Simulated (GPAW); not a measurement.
Input and output of a self-consistent single point for BAs (F-43m, 2 atoms in the cell) (GPAW).

Method of the run: PBEsol, GPAW PAW datasets PBEsol (made by gpaw-setup) (plane waves; GPAW).

```
BAs
1.0
    0.00000     2.41083     2.41083
    2.41083     0.00000     2.41083
    2.41083     2.41083     0.00000
B As
1 1
Cartesian
  1.20541   1.20541   1.20541
  0.00000   0.00000   0.00000
```

Reference input (self-consistent single point, DFT PBE, plane waves, GPAW PAW datasets PBE (gpaw-data 1.0.1)): mode = pw; ecut = 950 eV; xc = PBE; kpts = 6 6 6; mesh shift (steps) = 0.5 0.5 0.5; occupations.name = fermi-dirac; occupations.width = 0 eV; nbands = -8; convergence.bands = -6; symmetry.symmorphic = false; symmetry.tolerance = 0.0005; maxiter = 100. This run's input differs from it in these lines:

```diff
@@ -13,3 +13,3 @@
 calc = GPAW(mode={'name': 'pw', 'ecut': 950},
-            xc='PBE',
+            xc='PBEsol',
             kpts=(6, 6, 6),
```

Its files differ too (potentials: GPAW PAW datasets PBEsol (made by gpaw-setup)).

The program printed (abridged):

```
     iter     time        total  log10-change:
                         energy   eigst   dens
iter:   1 --:--:--   -12.792749   +0.67
iter:   2 --:--:--   -12.686599   -1.30  -0.73
iter:   3 --:--:--   -12.274227   -1.54  -0.77
iter:   4 --:--:--   -12.269076   -3.16  -1.25
iter:   5 --:--:--   -12.254733   -2.53  -1.35
iter:   6 --:--:--   -12.254874   -4.01  -2.03
iter:   7 --:--:--   -12.253538c  -4.04  -2.05
iter:   8 --:--:--   -12.253539c  -5.47  -3.12
iter:   9 --:--:--   -12.253532c  -5.74  -3.27
iter:  10 --:--:--   -12.253532c  -7.52c -3.83
iter:  11 --:--:--   -12.253532c  -9.44c -4.78c
Converged after 11 iterations.

Dipole moment: (-1.472975, -1.472975, -1.472975) |e|*Ang

Energy contributions relative to reference atoms: (reference = -62125.300425)

Kinetic:        +16.887965
Potential:      -15.276058
External:        +0.000000
XC:             -13.861837
Entropy (-ST):   +0.000000
Local:           -0.003602
SIC:             +0.000000
--------------------------
Free energy:    -12.253532
Extrapolated:   -12.253532

Showing only first 2 kpts
 Kpt  Band  Eigenvalues  Occupancy
  0     2      6.40999    2.00000
  0     3      6.73949    2.00000
  0     4     10.42481    0.00000
  0     5     11.71529    0.00000

  1     2      7.31898    2.00000
  1     3      7.31898    2.00000
  1     4     10.85445    0.00000
  1     5     11.03664    0.00000

Fermi level: 8.13341

Gap: 1.629 eV
Transition (v -> c):
   [... lines left out ...]
Direct/indirect transitions are different
Direct gap: 3.535 eV
Transition at: (s=0, k=1, n=3, [0.08, 0.08, 0.08])
Energy (eV): -12.253532

Forces in eV/Ang:
  0 B     0.00000    0.00000    0.00000
  1 As    0.00000    0.00000    0.00000

Stress tensor:
     0.024601    -0.000000     0.000000
    -0.000000     0.024601    -0.000000
     0.000000    -0.000000     0.024601
Stress (GPa, Voigt): [ 3.9415  3.9415  3.9415 -0.      0.     -0.    ]
```

The run converged in 11 iterations. GPAW prints stress with tension positive. Against the reference run the gap on the mesh goes from 1.731 to 1.629 eV. The shifted mesh misses Γ, where the valence band has its top, so both values lie above the functionals' true band gaps.

The starting cell comes from a database of computed structures (which also holds hypothetical and non-ambient phases and stackings), without a prior relaxation at this level. Its lattice was rescaled by a random factor within 2.5 % of one.
